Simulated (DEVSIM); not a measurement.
System: Schottky contact on n-type In0.49Ga0.51P, at 300 K.

Layer 1 from the left is In0.49Ga0.51P, thickness (μm) 3.60, Nd (cm⁻³) 3.3e16, τn (s) 6.4e-8, τp (s) 6.4e-8.

Left contact: Schottky, work function 5 eV, emission velocity 4.5e6 cm/s. Right contact: ohmic. Voltage is applied to the left contact. Recombination: SRH at mid-gap. Mobility is constant in doping.

The device is made up for the run: typed textbook-type constants, with dimensions and the other settings drawn at random. Values at 300 K.

In0.49Ga0.51P: gap (eV) 1.89, affinity (eV) 4, permittivity 11.8, Nc (cm⁻³) 9e17, Nv (cm⁻³) 1.3e19, μn (cm²/Vs) 1500, μp (cm²/Vs) 80.

DEVSIM, 1D drift-diffusion, Boltzmann statistics, complete ionisation; no tunnelling, impact ionisation, image-force lowering or self-heating. Metal contacts follow the ideal Schottky-Mott rule: no Fermi-level pinning, no interface dipoles.

Problem. What does the simulation give for the largest field in the device at zero bias, the potential step across the device at zero bias, the dark forward voltage at 100 A/cm², the dark forward voltage at 1 A/cm²?

Solution. largest field in the device at zero bias 95000 V/cm; potential step across the device at zero bias 0.915 V; dark forward voltage at 100 A/cm² 0.781 V; dark forward voltage at 1 A/cm² 0.656 V.
